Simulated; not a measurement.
# What pressure 0.3 GPa does to ZrSe2

Base system: ZrSe₂ in the CdI2 type structure (space group P-3m1, No. 164; a = 3.735 Å, c = 6.032 Å; layered, stacked along the Cartesian z axis).

Now apply this change: a hydrostatic pressure of 0.3 GPa.

The values are results of PBE-D3(BJ), spin-orbit coupling left out, not measurements. k-mesh 14×14×8 (Γ-centred); smearing 0.05 eV (Fermi–Dirac).

The volume per atom shrinks by 0.22 Å³ to 24.07 Å³ and the density rises by 0.05 g/cm³ to 5.73 g/cm³. The lattice parameter a shrinks by 0.007 Å (3.735 Å → 3.728 Å) and the c/a ratio drops by 0.006 (1.615 → 1.609). The shortest interatomic distance falls by 0.002 Å, from 2.684 Å to 2.682 Å and the enthalpy H = E + PV relative to the base's energy is +0.05 eV/atom. The band gap is still zero.

Load acts through the strain it causes; cell and atoms are relaxed under it. No phonon test of stability was made. All final runs are without spin polarisation. Gaps under 0.05 eV, about the width of the smearing, are given as zero. A zero or small gap of ZrSe2 can be the functional's error rather than a property of the material.
